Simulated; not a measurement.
## A computed series for CsPbBr3: response to strain

Base system: CsPbBr3 in the cubic perovskite structure (space group Pm-3m, No. 221; a = 5.872 Å). Axes: x, y, z lie along the cube axes.

Strains are applied to the cell and any free atomic positions relax; under biaxial strain the out-of-plane vector relaxes too.

Method: DFT with PBEsol, PAW potentials and a 420 eV plane-wave cutoff, no spin-orbit coupling.

Notes on the quantities. energy relative to the base: free energy F; pressure: mean of the normal stresses, compression positive.

| change | band gap | energy relative to the base | pressure | gap character | hole mass |
|---|---|---|---|---|---|
| base | 1.43 eV | 0 meV/atom | 0.00 GPa | – | 0.13 mₑ (at R) |
| biaxial strain −2.29 %, plane normal [001], relaxed out of plane | ? | ? | ? | direct at A | ? |
| uniaxial strain ε_xx = −1.33 % | 1.34 eV | +1.2 meV/atom | 0.31 GPa | direct at A | 0.12 mₑ along x, 0.13 mₑ across (at R) |
| tensor shear ε_yz = −1.25 % | 1.39 eV | +0.3 meV/atom | 0.00 GPa | direct at T | 0.13 mₑ (at R) |

Question: Some entries are withheld; estimate them.

Answer: 
- biaxial strain −2.29 %, plane normal [001], relaxed out of plane, band gap: 1.10 eV
- biaxial strain −2.29 %, plane normal [001], relaxed out of plane, energy relative to the base: +8.2 meV/atom
- biaxial strain −2.29 %, plane normal [001], relaxed out of plane, pressure: 1.01 GPa
- biaxial strain −2.29 %, plane normal [001], relaxed out of plane, hole mass: 0.13 mₑ out of plane, 0.11 mₑ in plane (at R)

With Pb present, leaving out spin-orbit coupling can change the band edges. Effective masses come from finite differences of ±0.01 Å⁻¹. Stability against distortions was not tested. Many cubic perovskites are stable only at high temperature; tilts and polar distortions were not tested. This is not the structure that CsPbBr3 has at room temperature and ambient pressure. Labels under gap character are those of the standard path for the cell's own space group. Hole masses keep the cubic cell's label: its R is the point called A in the tetragonal cells and T in the sheared one.
